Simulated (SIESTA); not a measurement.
```
HfNi
1.0
    1.59292    -4.89236     0.00000
    1.59292     4.89236     0.00000
    0.00000     0.00000     4.01472
Hf Ni
2 2
Direct
  0.86101   0.13899   0.75000
  0.13899   0.86101   0.25000
  0.58425   0.41575   0.75000
  0.41575   0.58425   0.25000
```

Computed with GGA PBEsol, numerical atomic orbitals DZP, PseudoDojo PBEsol standard norm-conserving potentials (rewritten from UPF to PSML) (SIESTA 5.4.2).

The set-up and first iterations of a SIESTA log for HfNi (Cmcm, 4 atoms in the cell):

```
reinit: Reading from file input.fdf

reinit: System Name: HfNi
reinit: System Label: siesta

coor:   Atomic-coordinates input format  =     Cartesian coordinates
coor:                                          (in Angstroms)

siesta: Atomic coordinates (Bohr) and species
siesta:      3.01019  -6.67523   5.69004  1        1
siesta:      3.01019   6.67523   1.89668  1        2
siesta:      3.01019  -1.55782   5.69004  2        3
siesta:      3.01019   1.55782   1.89668  2        4

siesta: System type = bulk

initatomlists: Number of atoms, orbitals, and projectors:      4    76   100

siesta: ******************** Simulation parameters ****************************
redata: Spin configuration                          = none
redata: Time-Reversal Symmetry                      = T
redata: Number of Atomic Species                    =        2
redata: Mesh Cutoff                                 =   245.0000 Ry
   [... lines left out ...]
diag: Parallel block-size                           = 64
diag: Parallel distribution                         =     1 x     1
diag: Used triangular part                          = Lower
diag: Absolute tolerance                            =  0.100E-15
diag: Orthogonalization factor                      =  0.100E-05
diag: Memory factor                                 =  1.0000

superc: Internal auxiliary supercell:     7 x     7 x     5  =     245
superc: Number of atoms, orbitals, and projectors:    980  18620  24500

                        Begin CG opt. move =      0

superc: Internal auxiliary supercell:     7 x     7 x     5  =     245
superc: Number of atoms, orbitals, and projectors:    980  18620  24500

outcell: Unit cell vectors (Ang):
        1.592925   -4.892355    0.000000
        1.592925    4.892355    0.000000
        0.000000    0.000000    4.014716

outcell: Cell vector modules (Ang)   :    5.145148    5.145148    4.014716
outcell: Cell angles (23,13,12) (deg):     90.0000     90.0000    143.9300
outcell: Cell volume (Ang**3)        :     62.5746
new_DM -- step:     1
Initializing Density Matrix...

Attempting to read DM from file... Failed...
DM filled with atomic data:

InitMesh: MESH = 48 x 48 x 60 = 138240
InitMesh: Mesh cutoff (required, used) =   245.000   266.041 Ry

stepf: Methfessel-Paxton step function
       Using Hermite-Gauss polynomials of order  0
        iscf     Eharris(eV)        E_KS(eV)     FreeEng(eV)     dDmax    Ef(eV) dHmax(eV)
   scf:    1   -12073.773771   -12153.864515   -12153.877138  1.413431 -2.390586 30.057808
   scf:    2   -12103.220644   -12172.915152   -12172.925545  1.023287 -3.404816 18.055468
   scf:    3   -12196.299503   -12189.060157   -12189.068697  0.293666 -3.309777  4.270498
   scf:    4   -12167.930857   -12183.968422   -12183.972029  0.235358 -3.349819 11.939786
   scf:    5   -12177.489317   -12188.143519   -12188.152110  0.307738 -3.558224  6.973238
```

The run is a variable-cell relaxation by conjugate gradients, with at most 40 steps and tolerances of 0.02 eV/Å on forces and 0.05 GPa on stress.

Problem. Will the first SCF cycle converge, and will the relaxation meet its tolerances within the step limit?

Solution. The first SCF cycle converges, in 13 iterations. The relaxation stops at its step limit, narrowly short of its stress tolerance: the largest stress component is still 0.065 GPa, while the largest force, 0.003 eV/Å, is well within its tolerance. The final geometry is thus close to relaxed, and more steps from there would be the natural next try. The log goes on:

```
   [... 4 lines left out ...]
   scf:   10   -12190.465331   -12190.465349   -12190.471392  0.001629 -3.551440  0.013415
   scf:   11   -12190.465349   -12190.465350   -12190.471400  0.000130 -3.551500  0.004882
   scf:   12   -12190.465348   -12190.465349   -12190.471401  0.000067 -3.551588  0.001324
   scf:   13   -12190.465349   -12190.465349   -12190.471401  0.000013 -3.551593  0.000472
SCF Convergence by DM+H criterion
max |DM_out - DM_in|         :     0.0000133838
max |H_out - H_in|      (eV) :     0.0004722251
SCF cycle converged after 13 iterations

Using DM_out to compute the final energy and forces

siesta: E_KS(eV) =           -12190.4653

siesta: E_KS - E_eggbox =    -12190.4653

siesta: Atomic forces (eV/Ang):
     1    0.000000    0.174608    0.000000
     2    0.000000   -0.174608    0.000000
     3   -0.000000   -0.049995   -0.000000
     4    0.000000    0.049994   -0.000000
   Tot    0.000000    0.000000   -0.000000
   Max    0.174608
   Res    0.074148    sqrt( Sum f_i^2 / 3N )
   Max    0.174608    constrained

Stress tensor Voigt[x,y,z,yz,xz,xy] (kbar):       45.88       25.54       45.19       -0.00       -0.00       -0.00
(Free)E + p*V (eV/cell)   -12191.9895
Target enthalpy (eV/cell)   -12190.4714

siesta: Stress tensor (static) (eV/Ang**3):
         0.028635    0.000000    0.000000
   [... lines left out ...]
siesta: Pressure (static):        -38.86944974  kBar
siesta: Pressure (total):        -38.86944974  kBar
No target stress found, assuming hydrostatic MD.TargetPressure.
Target stress (kBar)
outcell: Cell volume (Ang**3)        :     61.2620
        iscf     Eharris(eV)        E_KS(eV)     FreeEng(eV)     dDmax    Ef(eV) dHmax(eV)
siesta: Pressure (static):          0.45260474  kBar
siesta: Pressure (total):          0.45260474  kBar
outcell: Cell volume (Ang**3)        :     61.2620
siesta: FreeEng =    -12190.497144
   [... lines left out ...]

             -0.128  -0.185  -0.117
   4 17.584   1.913   0.291  -0.034   2.013   2.009   2.009   0.333   0.351
              0.295   1.817   1.703   1.808   1.947   1.780  -0.110  -0.110

             -0.128  -0.185  -0.117

mulliken: Qtot =       60.000

Mulliken Atomic Populations:
Atom #   charge [q] valence [e]  Species
     1    -0.416166   12.416166  Hf
     2    -0.416162   12.416162  Hf
     3     0.416163   17.583837  Ni
     4     0.416166   17.583834  Ni
 Total     0.000000
```

The starting cell comes from a database of computed structures (which also holds hypothetical and non-ambient phases and stackings), without a prior relaxation at this level. Its lattice was rescaled by up to half a per cent. Values carry the incompleteness of an atom-centred basis.

The run was DFT, GGA PBEsol, numerical atomic orbitals DZP, PseudoDojo PBEsol standard norm-conserving potentials (rewritten from UPF to PSML). Main settings of its input:

* **XC.functional**: GGA
* **XC.authors**: PBEsol
* **potentials**: PseudoDojo PBEsol standard
* **PAO.BasisSize**: DZP
* **PAO.EnergyShift**: 0.01 Ry
* **MeshCutoff**: 245 Ry
* **kgrid.MonkhorstPack**: 4 4 3
* **OccupationFunction**: MP
* **OccupationMPOrder**: 0
* **ElectronicTemperature**: 0.1 eV
* **MaxSCFIterations**: 150
* **SCF.Mixer.Method**: Pulay
